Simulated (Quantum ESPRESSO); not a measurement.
**Convergence test for InBi₃ (C222, 4 atoms in the cell)**

```xyz
4
Lattice="1.6898 4.5003 0.0000 -1.6898 4.5003 0.0000 0.0000 0.0000 8.8369" Properties=species:S:1:pos:R:3 pbc="T T T"
In    -1.6898     0.0000     0.0000
Bi     0.0000     0.0000    -4.4184
Bi    -0.8449     2.2501    -6.7209
Bi    -0.8449    -2.2501    -2.1160
```

Method: LDA (PW92), PseudoDojo standard norm-conserving (LDA) pseudopotentials (plane waves; Quantum ESPRESSO).

The starting cell comes from a database of computed structures (which also holds hypothetical and non-ambient phases and stackings), without a prior relaxation at this level. Its lattice was rescaled by a random factor within 2.5 % of one. In the base run, with a pressure of about -5 GPa the cell is away from its equilibrium volume at this level. Without a gap this mesh is coarse (it stands for a supercell whose shortest vector is 18 Å).

Held fixed: occupations = smearing; smearing = mp; degauss = 0.0099958 Ry; potentials = {In: In.upf, Bi: Bi.upf}; K_POINTS = automatic 6 6 2 0 0 0; conv_thr = 1e-10 Ry; mixing_beta = 0.3.

ΔF is the free energy per atom less that of the last row (140 Ry).

```tsv
ecutwfc	ΔF (meV/atom)	pressure (GPa)	largest force (eV/Å)	plane waves	iterations
28 Ry	27897.1	-417.04	0.000	2300	14
35 Ry	7990.3	-176.42	0.072	3190	13
42 Ry	1856.4	-60.70	0.037	4191	12
49 Ry	333.5	-18.75	0.050	5274	12
56 Ry	(withheld)	-7.28	0.048	6457	12
63 Ry	(withheld)	-5.07	0.049	7692	12
70 Ry	0.28	-4.83	0.049	9016	12
80 Ry	0.16	-4.83	0.049	10998	12
91 Ry	0.12	-4.82	0.049	13343	12
105 Ry	0.06	-4.82	0.049	16570	12
122 Ry	0.02	-4.82	0.049	20700	12
140 Ry	0.00	-4.82	0.049	25424	12
```

Problem. Fill in the missing entries.

Solution. 
- 56 Ry, ΔF (meV/atom): 41.5
- 63 Ry, ΔF (meV/atom): 2.9
